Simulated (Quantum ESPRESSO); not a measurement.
**Worked example: self-consistent single point of LiMg (Pm-3m, 2 atoms in the cell) in Quantum ESPRESSO**

Method of the run: PBEsol, PseudoDojo standard norm-conserving (PBESOL) pseudopotentials (plane waves; Quantum ESPRESSO).

The input file:

```fortran
&CONTROL
   calculation = 'scf'
   prefix = 'LiMg'
   outdir = './out'
   pseudo_dir = './'
   tprnfor = .true.
   tstress = .true.
/
&SYSTEM
   ibrav = 0
   nat = 2
   ntyp = 2
   ecutwfc = 85
   occupations = 'smearing'
   smearing = 'marzari-vanderbilt'
   degauss = 0.0147
/
&ELECTRONS
   conv_thr = 1e-10
   mixing_beta = 0.4
/
ATOMIC_SPECIES
Li     6.9400  Li.upf
Mg    24.3050  Mg.upf
ATOMIC_POSITIONS {alat}
Li    0.0000000000    0.0000000000    0.0000000000
Mg    0.5000000000    0.5000000000    0.5000000000
K_POINTS {automatic}
8 8 8  0 0 0
CELL_PARAMETERS {angstrom}
   3.4153300000     0.0000000000     0.0000000000
   0.0000000000     3.4153300000     0.0000000000
   0.0000000000     0.0000000000     3.4153300000
```

The program printed (abridged):

```
     Message from routine setup:
     using ibrav=0 with symmetry is DISCOURAGED, use correct ibrav instead
     G-vector sticks info
     --------------------
     sticks:   dense  smooth     PW     G-vecs:    dense   smooth      PW
     Sum        1117    1117    341                28425    28425    4625

     bravais-lattice index     =            0
     lattice parameter (alat)  =       6.4540  a.u.
     unit-cell volume          =     268.8405 (a.u.)^3
     number of atoms/cell      =            2
     number of atomic types    =            2
     number of electrons       =        13.00
     number of Kohn-Sham states=           11
     kinetic-energy cutoff     =      85.0000  Ry
     charge density cutoff     =     340.0000  Ry
     scf convergence threshold =      1.0E-10
     mixing beta               =       0.4000
     number of iterations used =            8  plain     mixing
     Exchange-correlation= PBESOL
                           (   1   4  10   8   0   0   0)

     crystal axes: (cart. coord. in units of alat)
               a(1) = (   1.000000   0.000000   0.000000 )
               a(2) = (   0.000000   1.000000   0.000000 )
               a(3) = (   0.000000   0.000000   1.000000 )

     reciprocal axes: (cart. coord. in units 2 pi/alat)
               b(1) = (  1.000000  0.000000  0.000000 )
               b(2) = (  0.000000  1.000000  0.000000 )
               b(3) = (  0.000000  0.000000  1.000000 )

     ./Li.upf
     Pseudo is Norm-conserving, Zval =  3.0
     Using radial grid of 1944 points,  4 beta functions with:

     ./Mg.upf
     Pseudo is Norm-conserving, Zval = 10.0
     Using radial grid of 1510 points,  4 beta functions with:

     atomic species   valence    mass     pseudopotential
     Li                3.00     6.94000     Li( 1.00)
     Mg               10.00    24.30500     Mg( 1.00)

     48 Sym. Ops., with inversion, found

   Cartesian axes

     site n.     atom                  positions (alat units)
         1        Li     tau(   1) = (   0.0000000   0.0000000   0.0000000  )
         2        Mg     tau(   2) = (   0.5000000   0.5000000   0.5000000  )

     number of k points=    35  Marzari-Vanderbilt smearing, width (Ry)=  0.0147
                       cart. coord. in units 2pi/alat
        k(    1) = (   0.0000000   0.0000000   0.0000000), wk =   0.0039062
        k(    2) = (   0.0000000   0.0000000   0.1250000), wk =   0.0234375
        k(    3) = (   0.0000000   0.0000000   0.2500000), wk =   0.0234375
   [... 32 lines left out ...]

     Dense  grid:    28425 G-vectors     FFT dimensions: (  40,  40,  40)

     Initial potential from superposition of free atoms

     starting charge      12.9945, renormalised to      13.0000

     Self-consistent Calculation

     iteration #  1     ecut=    85.00 Ry     beta= 0.40
     Davidson diagonalization with overlap
     ethr =  1.00E-02,  avg # of iterations =  6.5

     Threshold (ethr) on eigenvalues was too large:
     Diagonalizing with lowered threshold

     Davidson diagonalization with overlap
     ethr =  9.07E-05,  avg # of iterations =  2.6

     total energy              =    -132.92986711 Ry
     estimated scf accuracy    <       0.01184060 Ry

     iteration #  2     ecut=    85.00 Ry     beta= 0.40
     Davidson diagonalization with overlap
     ethr =  9.11E-05,  avg # of iterations =  1.0

     total energy              =    -132.92880552 Ry
     estimated scf accuracy    <       0.00301720 Ry

     iteration #  3     ecut=    85.00 Ry     beta= 0.40
     Davidson diagonalization with overlap
     ethr =  2.32E-05,  avg # of iterations =  2.3

     total energy              =    -132.92908060 Ry
     estimated scf accuracy    <       0.00006755 Ry

   [... 3 blocks of this kind left out ...]

     iteration #  7     ecut=    85.00 Ry     beta= 0.40
     Davidson diagonalization with overlap
     ethr =  1.10E-11,  avg # of iterations =  2.0

     total energy              =    -132.92908675 Ry
     estimated scf accuracy    <          2.3E-10 Ry

     iteration #  8     ecut=    85.00 Ry     beta= 0.40
     Davidson diagonalization with overlap
     ethr =  1.79E-12,  avg # of iterations =  2.0

     End of self-consistent calculation

          k = 0.0000 0.0000 0.0000 (  3575 PWs)   bands (ev):

   -71.8737 -41.7871 -38.8328 -38.8328 -38.8328  -1.8922   8.8089   8.8089
     8.8089   9.6390   9.6390

          k = 0.0000 0.0000 0.1250 (  3579 PWs)   bands (ev):

   -71.8737 -41.7868 -38.8339 -38.8328 -38.8328  -1.7162   6.7576   8.9897
     8.9897   9.8318  11.7327

   [... 33 blocks of this kind left out ...]

     the Fermi energy is     3.6047 ev

!    total energy              =    -132.92908675 Ry
     estimated scf accuracy    <          4.3E-11 Ry
     smearing contrib. (-TS)   =       0.00019475 Ry
     internal energy E=F+TS    =    -132.92928151 Ry

     The total energy is F=E-TS. E is the sum of the following terms:
     one-electron contribution =    -108.51891725 Ry
     hartree contribution      =      49.78192885 Ry
     xc contribution           =     -18.81896475 Ry
     ewald contribution        =     -55.37332837 Ry

     convergence has been achieved in   8 iterations

     Forces acting on atoms (cartesian axes, Ry/au):

     atom    1 type  1   force =     0.00000000    0.00000000    0.00000000
     atom    2 type  2   force =     0.00000000    0.00000000    0.00000000

     Total force =     0.000000     Total SCF correction =     0.000000

          total   stress  (Ry/bohr**3)                   (kbar)     P=       -0.58
  -0.00000395   0.00000000   0.00000000           -0.58        0.00        0.00
   0.00000000  -0.00000395   0.00000000            0.00       -0.58        0.00
   0.00000000   0.00000000  -0.00000395            0.00        0.00       -0.58

   JOB DONE.
```

The run converged in 8 iterations.

The starting cell comes from a database of computed structures (which also holds hypothetical and non-ambient phases and stackings), without a prior relaxation at this level.
